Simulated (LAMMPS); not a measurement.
LAMMPS 22 Jul 2025, classical MD, Vashishta (InP.vashishta): InP, 10648 atoms.

```yaml
task: MD, nve
potential: Vashishta, InP.vashishta
copies_of_the_repeat_unit: 11×11×11
shape (slab and sphere leave vacuum in the box): bulk
steps: 2000
timestep: 1 fs
thermo: 50
newton: on (default)
atom_modify sort (bins of 2 Å where set): 1000 (default)
comm_style: brick (default)
box: 64.6 × 64.6 × 64.6 Å
start: generated zinc blende lattice, warmed in an untimed run
```

All runs start from one configuration, warmed at this fixed volume for 1000 steps under a thermostat at 600 K. The run at a skin of 2 Å has a mean temperature of 601 K and a mean pressure of 1.6 GPa.

Single runs; times are not shown.

With neigh_modify every 1 delay 0 check yes, skins of 0.1, 0.3, 0.5, 1, 1.5, 2, 3 Å were run. Further schedules:
- skin 1 Å, every 100 delay 0 check no
- skin 1 Å, every 1 delay 10 check yes
- skin 2 Å, every 1 delay 10 check yes
- skin 2 Å, every 100 delay 0 check no
- skin 1 Å, every 10 delay 0 check yes
- skin 0.3 Å, every 20 delay 0 check no
- skin 0.3 Å, every 100 delay 0 check no

A schedule rebuilds too seldom if it shows a dangerous build, rebuilds less often than the check at every step does at that skin, or fails.

### Question
Which schedules can miss pairs here, and how do rebuilds depend on the skin?

### Answer
With the check at every step the rebuilds are 659 at 0.1 Å, 227 at 0.3 Å, 136 at 0.5 Å, 62 at 1 Å, 21 at 1.5 Å, 10 at 2 Å, 0 at 3 Å. Too seldom: skin 1 Å, every 100 delay 0 check no; skin 1 Å, every 10 delay 0 check yes; skin 0.3 Å, every 20 delay 0 check no; skin 0.3 Å, every 100 delay 0 check no.

| setting | rebuilds | dangerous builds | list entries an atom | change of the total energy (meV/atom) |
|---|---|---|---|---|
| skin 0.1 Å, every 1 delay 0 check yes | 659 | — | 33.7 | under 0.001 |
| skin 0.3 Å, every 1 delay 0 check yes | 227 | — | 37.0 | under 0.001 |
| skin 0.5 Å, every 1 delay 0 check yes | 136 | — | 43.1 | under 0.001 |
| skin 1 Å, every 1 delay 0 check yes | 62 | — | 48.8 | under 0.001 |
| skin 1.5 Å, every 1 delay 0 check yes | 21 | — | 72.8 | under 0.001 |
| skin 2 Å, every 1 delay 0 check yes | 10 | — | 86.1 | under 0.001 |
| skin 3 Å, every 1 delay 0 check yes | 0 | — | 122 | under 0.001 |
| skin 1 Å, every 100 delay 0 check no | 20 | not counted | 48.8 | under 0.001 |
| skin 1 Å, every 1 delay 10 check yes | 62 | 0 | 48.8 | under 0.001 |
| skin 2 Å, every 1 delay 10 check yes | 10 | 0 | 86.1 | under 0.001 |
| skin 2 Å, every 100 delay 0 check no | 20 | not counted | 86.1 | under 0.001 |
| skin 1 Å, every 10 delay 0 check yes | 53 | 0 | 48.8 | under 0.001 |
| skin 0.3 Å, every 20 delay 0 check no | 100 | not counted | 37.0 | under 0.001 |
| skin 0.3 Å, every 100 delay 0 check no | 20 | not counted | 37.0 | +0.51 |

Where the energy changes as in the checked runs, the late rebuilds cost nothing that shows in this run. List entries are as LAMMPS prints them (Ave neighs/atom).
